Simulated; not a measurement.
**Input and output of a self-consistent single point for NaB3H8 (Pmn2_1, 24 atoms in the cell) (unnamed code)**

Computed with PBEsol, default PAW files made with PBE (plane waves; the unnamed code).

Input:

Unnamed-code input:
```yaml
# NaB3H8
crystal:
  lattice:
    - [7.869324, 0.000000, 0.000000]
    - [0.000000, 5.825126, 0.000000]
    - [0.000000, 0.000000, 4.586838]
  atoms:
    - { symbol: Na, position: [0.000000, 0.569200, 0.901240] }
    - { symbol: Na, position: [0.500000, 0.430800, 0.401240] }
    - { symbol: B, position: [0.885460, 0.248070, 0.409800] }
    - { symbol: B, position: [0.614540, 0.751930, 0.909800] }
    - { symbol: B, position: [0.114540, 0.248070, 0.409800] }
    - { symbol: B, position: [0.385460, 0.751930, 0.909800] }
    - { symbol: H, position: [0.838000, 0.274000, 0.628000] }
    - { symbol: H, position: [0.662000, 0.726000, 0.128000] }
    - { symbol: H, position: [0.162000, 0.274000, 0.628000] }
    - { symbol: H, position: [0.338000, 0.726000, 0.128000] }
    - { symbol: H, position: [0.831000, 0.360000, 0.240000] }
    - { symbol: H, position: [0.669000, 0.640000, 0.740000] }
    - { symbol: H, position: [0.169000, 0.360000, 0.240000] }
    - { symbol: H, position: [0.331000, 0.640000, 0.740000] }
    - { symbol: H, position: [0.830800, 0.066500, 0.343000] }
    - { symbol: H, position: [0.669200, 0.933500, 0.843000] }
    - { symbol: H, position: [0.169200, 0.066500, 0.343000] }
    - { symbol: H, position: [0.330800, 0.933500, 0.843000] }
    - { symbol: B, position: [0.000000, 0.996200, 0.299600] }
    - { symbol: B, position: [0.500000, 0.003800, 0.799600] }
    - { symbol: H, position: [0.000000, 0.963000, 0.072000] }
    - { symbol: H, position: [0.500000, 0.037000, 0.572000] }
    - { symbol: H, position: [0.000000, 0.841000, 0.442000] }
    - { symbol: H, position: [0.500000, 0.159000, 0.942000] }
kpoints:
  mp_grid:
    grid: [4, 6, 7]
hamiltonian:
  xc: pbesol
  pseudopotentials:
    kind: paw
scf:
  occupations:
    method: cold
    width: 0.1
output:
  forces: true
  eigenvalues: true
  stress: true
```

Log, with long lists cut:

```
WARN basis.ecutwfc = 420 eV, the default
WARN dft: RAYON_NUM_THREADS=1 ignored (pool sized by the plan → 1); use --threads N
Pseudopotentials: kind: paw
Pseudopotential: Na, paw, valence charge 9
Pseudopotential: B, paw, valence charge 3
Pseudopotential: H, paw, valence charge 1
Crystal: 24 atoms, lattice volume = 210.260 Å³
Basis set: ecut = 420 eV, 4123 PW (Γ), exchange–correlation on 108×80×64 points (8 copies of the dense FFT grid, shifted against one another)
Bands: 50, of which v1, the nominal top of the filled ones, is band 26 counted from 1 (25 counted from 0)
Symmetry: 4 space group operations
Space group: Pmn21 (ITA 31), of the structure as read, at distance tolerance 5.9e-5 Å
k-points: 48 of 168 (time reversal used)
PAW frozen core: Na, regenerated for the run's functional, and the local potential with it
PAW frozen core: B, regenerated for the run's functional, and the local potential with it
Initial density: superposition of atomic densities (neutral atoms: chi_scale 0, normalization atom), corrected by the library's trained network
Initial wavefunctions: pseudopotential atomic-orbital guess
Eigensolver: davidson
Functional: x = pbesol(κ = 0.804, μ = 0.12345679012345678), c = pbesol(β = 0.046)
SCF iter   1: F=—  HF=-4119.048419 eV  |F-HF|=—  |Δ(HF+E_count)|=         —  Δρ=7.39e-3  dr2=8.45e-2  ethr=1.77e-3  ⟨swp⟩=6.5  Hψ=11629  notcnv=0  defer=277
all-band conjugate gradients solve this SCF's bands
preconditioner: auto → Resta (q_TF=auto, 2.162 Å⁻¹)
SCF iter   2: F=—  HF=-4119.031100 eV  |F-HF|=—  |Δ(HF+E_count)|=   1.73e-2  S|Δr|=    0.00e0  Δρ=3.51e-3  dr2=1.96e-2  ethr=1.63e-4  ⟨swp⟩=1.0  Hψ=2784  notcnv=0  defer=316
SCF iter   3: F=—  HF=-4119.028731 eV  |F-HF|=—  |Δ(HF+E_count)|=   2.37e-3  S|Δr|=    0.00e0  Δρ=4.52e-4  dr2=4.20e-4  ethr=3.76e-5  ⟨swp⟩=2.2  Hψ=2199  notcnv=0  defer=316
SCF iter   4: F=—  HF=-4119.028972 eV  |F-HF|=—  |Δ(HF+E_count)|=   2.41e-4  S|Δr|=    0.00e0  Δρ=1.72e-4  dr2=4.38e-5  ethr=8.08e-7  ⟨swp⟩=2.0  Hψ=2401  notcnv=0  defer=316
SCF iter   5: F=—  HF=-4119.029096 eV  |F-HF|=—  |Δ(HF+E_count)|=   1.24e-4  S|Δr|=    0.00e0  Δρ=3.29e-5  dr2=2.56e-6  ethr=8.42e-8  ⟨swp⟩=2.0  Hψ=2401  notcnv=0  defer=316
SCF iter   6: F=—  HF=-4119.029097 eV  |F-HF|=—  |Δ(HF+E_count)|=   1.64e-6  S|Δr|=    0.00e0  Δρ=9.18e-6  dr2=1.65e-7  ethr=4.92e-9  ⟨swp⟩=2.0  Hψ=2785  notcnv=0  defer=316
SCF iter   7: F=-4119.029098 eV  HF=-4119.029098 eV  |F-HF|=3.06e-9  |Δ(HF+E_count)|=   1.91e-7  S|Δr|=    0.00e0  Δρ=2.39e-6  dr2=1.15e-8  ethr=1.92e-10  ⟨swp⟩=12.2  Hψ=13591  notcnv=0
SCF 1 converged in 7 iterations: F = -4119.029098 eV  dr2 = 1.15e-8
SCF converged after 7 iterations
Stability not checked (fill_not_monotonic)
Free energy (F): -4119.029098 eV
Harris-Foulkes:  -4119.029098 eV  (|F-HF|=3.06e-9)
Internal energy: -4119.029098 eV  (E = F + TS)
E sigma→0 (E₀):  -4119.029098 eV
Fermi energy:    1.969134 eV
Step filling:    the computed levels leave a gap of 5.9423 eV = 59.4 smearing widths
--- Per-component energies (eV) ---
  E_band       = -645.759918
  E_kinetic    = 790.670199
  E_local      = -3738.004144  (includes V_loc(G=0)·N_el)
  E_nonlocal   = 332.563035
  E_hartree    = 1300.119323
  E_xc         = -419.091839
  E_vxc        = -522.941918  (∫ρ·V_xc dr)
  E_paw        = -971.117437  (= ΣΔE_a)
  E_vpaw       = -108.261349  (= ΣTr[D̂ρ^β])
  E_aug_tail   = -0.022505  (compensation charges beyond the density's cutoff)
  E_ewald      = -1414.343383
  E_core_change = 0.197653  (= ΣΔE_core)
  E_smearing   = -0.000000  (= −TS)
  E_closure    = -0.000000  (closes the sum)
  Σ components = -4119.029098   (vs F -4119.029098, Δ=0.00e0)
--- Forces (eV/Å), atoms counted from 1 ---
  atom   1  Na     0.00000000    -0.09029187     0.03364089
  atom   2  Na    -0.00000000     0.09029187     0.03364089
  atom   3  B      3.51967417    -0.93941648    -1.20582153
  atom   4  B     -3.51967417     0.93941648    -1.20582153
  atom   5  B     -3.51967417    -0.93941648    -1.20582153
  atom   6  B      3.51967417     0.93941648    -1.20582153
  atom   7  H     -1.44096214     0.46726186     3.75004482
  atom   8  H      1.44096214    -0.46726186     3.75004482
  atom   9  H      1.44096214     0.46726186     3.75004482
  atom  10  H     -1.44096214    -0.46726186     3.75004482
  atom  11  H     -1.24700144     1.93477624    -2.29049734
  atom  12  H      1.24700144    -1.93477624    -2.29049734
  atom  13  H      1.24700144     1.93477624    -2.29049734
  atom  14  H     -1.24700144    -1.93477624    -2.29049734
  atom  15  H     -0.97835519    -1.58144781    -0.37599558
  atom  16  H      0.97835519     1.58144781    -0.37599558
  atom  17  H      0.97835519    -1.58144781    -0.37599558
  atom  18  H     -0.97835519     1.58144781    -0.37599558
  atom  19  B     -0.00000000     3.39831028     3.18508646
  atom  20  B      0.00000000    -3.39831028     3.18508646
  atom  21  H      0.00000000    -0.78359426    -4.68010099
  atom  22  H     -0.00000000     0.78359426    -4.68010099
  atom  23  H      0.00000000    -2.15362353     1.70601310
  atom  24  H     -0.00000000     2.15362353     1.70601310
  max |Σ_I F_I| component: 2.00e-4 eV/Å
--- Stress (GPa, compression-positive) ---
        3.535928      -0.000000       0.000000
       -0.000000       9.717884      -0.000000
        0.000000      -0.000000      24.812703
  P = ⅓ Tr σ = 12.6888 GPa (126.888 kbar)
  The stress holds the Pulay correction. Without it, at fixed plane waves, as pw.x and ABINIT print it: P = 12.4587 GPa
--- Band table (eV; the first three rows and the last of 48) ---
  k-point 0: bands = ["-50.8949", "-50.8949", "-22.9716", "-22.9708", "-22.9701", "-22.9684", "-22.9625", "-22.9620", "-10.9652", "-10.5209", "-8.0730", "-7.2280", "-6.4221", "-6.3466", "-4.1762", "-3.9597", "-3.8395", "-3.6799", "-3.3180", [...]
  k-point 1: bands = ["-50.8949", "-50.8949", "-22.9714", "-22.9710", "-22.9704", "-22.9686", "-22.9626", "-22.9621", "-10.9255", "-10.5203", "-8.0225", "-7.2542", "-6.4090", "-6.3329", "-4.3240", "-4.1929", "-3.6938", "-3.6373", "-3.2952", [...]
  k-point 2: bands = ["-50.8949", "-50.8949", "-22.9715", "-22.9710", "-22.9709", "-22.9689", "-22.9627", "-22.9624", "-10.8209", "-10.5322", "-7.8826", "-7.3398", "-6.3801", "-6.3118", "-4.5743", "-4.4930", "-3.5598", "-3.5213", "-3.3044", [...]
  k-point 47: bands = ["-50.8949", "-50.8949", "-22.9722", "-22.9722", "-22.9695", "-22.9695", "-22.9627", "-22.9627", "-10.6041", "-10.6041", "-7.5984", "-7.5984", "-6.5112", "-6.5112", "-4.7576", "-4.7576", "-3.4443", "-3.4443", "-3.0528", [...]
```

The run converged in 7 iterations.

The starting cell comes from a database of published, mostly measured structures (it also holds non-ambient and calculated ones), without a prior relaxation at this level. Its lattice was rescaled by a random factor within 2.5 % of one. Forces in this geometry exceed 1 eV/Å: the B–H bonds are too short at this level, and the forces push the H atoms outwards. These compressed bonds also add to the pressure of about 13 GPa, which therefore doesn't tell how far the cell is from its equilibrium volume. The unnamed code's pressure includes its estimate of the finite-basis (Pulay) stress.

Cost on one core of a shared machine: roughly 30 s.
